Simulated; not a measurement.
Strongest site found for CO on several surfaces, against CO(g).

Host crystals: corundum, with a band gap; 3C silicon carbide, with a band gap; monoclinic ZrO2, with a band gap (PBE, scalar-relativistic without spin-orbit coupling).

Method: PBE (plane waves to 420 eV, PAW).

Counted are starts at which the adsorbate stayed whole and on top. Thin slabs; no dispersion, zero-point or thermal terms; negative values mean binding.

| surface, area an adsorbate | bonded to | E_ads (eV) | shortest bond to the host (Å) |
|---|---|---|---|
| hcp Ru (0001), 26 Å² | Ru | … | 1.89 |
| fcc Cu (100), 26 Å² | 2 Cu | -0.86 | 1.98 |
| fcc Cu (111), 23 Å² | 3 Cu | … | 2.05 |
| corundum (0001) (Al on top), 20 Å² | Al | -0.44 | … |
| 3C silicon carbide (110) (C + Si on top), 54 Å² | Si | … | 2.02 |
| bcc Mo (110), 28 Å² | 3 Mo | -1.79 | 2.03 |
| monoclinic ZrO2 (100) (2 O on top), 28 Å² | Zr | -0.46 | 2.56 |
| fcc Pt (111), 27 Å² | 3 Pt | -1.67 | 2.12 |
| fcc Pd (111), 27 Å² | 3 Pd | -1.99 | 2.07 |

Q: What belongs in the gaps?

A: 
- hcp Ru (0001), 26 Å², E_ads (eV): -1.90
- fcc Cu (111), 23 Å², E_ads (eV): -0.75
- corundum (0001) (Al on top), 20 Å², shortest bond to the host (Å): 2.18
- 3C silicon carbide (110) (C + Si on top), 54 Å², E_ads (eV): -0.79
